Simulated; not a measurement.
**A computed series for HfC: response to strain**

Base system: HfC in the rock salt structure (space group Fm-3m, No. 225; a = 4.651 Å; relaxed with 0.1 eV smearing). Axes: x, y, z lie along the cube axes.

Strains are applied to the cell and any free atomic positions relax; under biaxial strain the out-of-plane vector relaxes too.

Calculations: PBE (PAW, no spin-orbit coupling).

Notes on the quantities. in-plane stress: mean in-plane stress (compression positive).

```csv
change,in-plane stress,volume per atom
base,–,12.58 Å³
"biaxial strain −3.00 %, plane normal [001], relaxed out of plane",+20.0 GPa,11.99 Å³
"biaxial strain −2.00 %, plane normal [001], relaxed out of plane",+12.6 GPa,12.18 Å³
"biaxial strain −1.50 %, plane normal [001], relaxed out of plane",?,?
"biaxial strain −1.00 %, plane normal [001], relaxed out of plane",+5.9 GPa,12.38 Å³
"biaxial strain +0.50 %, plane normal [001], relaxed out of plane",-2.7 GPa,12.68 Å³
"biaxial strain +1.00 %, plane normal [001], relaxed out of plane",-5.3 GPa,12.78 Å³
"biaxial strain +2.00 %, plane normal [001], relaxed out of plane",-9.9 GPa,12.98 Å³
"biaxial strain +2.50 %, plane normal [001], relaxed out of plane",-12.1 GPa,13.09 Å³
"biaxial strain +3.00 %, plane normal [001], relaxed out of plane",-14.1 GPa,13.19 Å³
```

Task: What belongs in the blanks?

Result: 
- biaxial strain −1.50 %, plane normal [001], relaxed out of plane, in-plane stress: +9.2 GPa
- biaxial strain −1.50 %, plane normal [001], relaxed out of plane, volume per atom: 12.28 Å³

Whether these cells are dynamically stable was not tested. The final runs are not spin-polarised.
